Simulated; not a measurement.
# SiSe2: biaxial strain −1.25 %, plane normal [001], relaxed out of plane

Take SiSe2 (space group Ibam, No. 72; a = 6.241 Å, b = 9.999 Å, c = 5.878 Å; made of chains) as the base. Axes: x, y, z lie along a, b, c of the conventional cell.

The change: biaxial strain −1.25 %, plane normal [001], relaxed out of plane (Cartesian); in-plane vectors clamped, the third vector and the atoms free.

Method: DFT with r2SCAN, PAW potentials and a 500 eV plane-wave cutoff, scalar-relativistic without spin-orbit coupling. Settings: 8×8×8 k-points, 0.05 eV Fermi–Dirac smearing.

- Volume per atom = 29.82 Å³ (base 30.56 Å³)
- Space group = Ibam (No. 72) (base Ibam (No. 72))
- Shortest interatomic distance = 228.4 pm (base 228.4 pm)
- Energy relative to the base (free energy F) = +0.4 meV/atom
- Pressure (mean of the normal stresses, compression positive) = 0.12 GPa (base 0.00 GPa)
- Band gap = 2.24 eV (base 2.31 eV)
- Smallest direct gap = 2.39 eV (base 2.43 eV)
- Width of the top valence band = 0.80 eV (base 0.78 eV)
- Out-of-plane strain = +0.04 %
- Ratio −ε⊥/ε∥ = 0.03
- Mean in-plane stress (compression positive) = +0.2 GPa

A biaxial case was relaxed in a doubled cell and then solved in the primitive one. No phonon test of stability was made. No dispersion term is included, though the crystal is made of layers, chains or molecules, so its spacings can come out too wide.
